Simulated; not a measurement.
**The (10-10) surface of wurtzite ZnO in its 1x1 cell (cut with top plane O + Zn, bottom plane O + Zn), outermost plane spacing 0.95 Å in the ideal cut**

Computed with PBE (plane waves to 420 eV, PAW).

Set-up: 28 atoms, O14Zn14, 18.0 Å thick at the start; mesh 8x5x1; 0.025 eV smearing; dipole correction on; all atoms relaxed; symmetry of the start imposed; no spin, no spin-orbit, no U.

```json
{
  "surface energy (mean of both faces)": "0.85 J/m²",
  "surface_energy_before_relaxation": "1.19 J/m²",
  "ionisation potential (bulk valence edge below the top vacuum level)": "6.04 eV",
  "electron affinity (the ionisation potential less the bulk band gap)": "5.30 eV",
  "energy_released_by_relaxation": "0.75 eV",
  "cost": "very roughly 16 core-minutes"
}
```
